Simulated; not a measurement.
Consider the reaction energy. Reaction: 3 YSi2 (P6/mmm) → Y3Si5 (P-62m) + Si (diamond). A negative value means that the right-hand side lies lower.

Y3Si5 (P-62m), 8 atoms in the cell; this is a cell whose start was taken from, or built on, an entry of a structure database, and that this text hasn't matched to a measured one, k-point mesh 8×6×6 on the run's own vectors.
```yaml
crystal:
  lattice:
    - [0.00000, 0.00000, 4.18468]
    - [6.59123, 0.00000, 0.00000]
    - [-3.29561, 5.70817, 0.00000]
  atoms:
    - { symbol: Y, position: [0.00000, 0.64798, 0.64798] }
    - { symbol: Si, position: [0.50000, 0.72933, 0.00000] }
    - { symbol: Y, position: [0.00000, 0.35202, 0.00000] }
    - { symbol: Si, position: [0.50000, 0.27067, 0.27067] }
    - { symbol: Si, position: [0.50000, 0.66667, 0.33333] }
    - { symbol: Y, position: [0.00000, 0.00000, 0.35202] }
    - { symbol: Si, position: [0.50000, 0.00000, 0.72933] }
    - { symbol: Si, position: [0.50000, 0.33333, 0.66667] }
```

Si (diamond, Fd-3m), 2 atoms in the cell, k-point mesh 10×10×10 on the run's own vectors. Conventional cell: a = 5.4700 Å, b = 5.4700 Å, c = 5.4700 Å, α = 90.00°, β = 90.00°, γ = 90.00°.

YSi2 (P6/mmm), 3 atoms in the cell, k-point mesh 8×12×12 on the run's own vectors.
```xyz
3
Lattice="0.0000 0.0000 3.9624 4.1000 0.0000 0.0000 -2.0500 3.5507 0.0000" Properties=species:S:1:pos:R:3 pbc="T T T"
Y      0.0000     0.0000     0.0000
Si     0.0000     2.3671     1.9812
Si     2.0500     1.1836     1.9812
```

Plane-wave PAW calculations with the program, its default PAW set, cutoff 500 eV. The structures are at rest with PBE; other levels are single points on them. Neutral cells; Fermi-Dirac smearing of at most 0.05 eV in the solids, energies taken to zero width. The lattices are those relaxed with PBE, so at other levels the solids can be strained. A dispersion term (D3(BJ), or D4 for r2SCAN) was computed beside these levels and is taken off wherever the name lacks it. Nuclei at rest; no vibrational terms. The structures are the rest points that the relaxations reached, not proven lowest.

Q: What is the computed value (r2SCAN)?

A: -0.70 eV, for 3 YSi2 (P6/mmm) → Y3Si5 (P-62m) + Si (diamond).
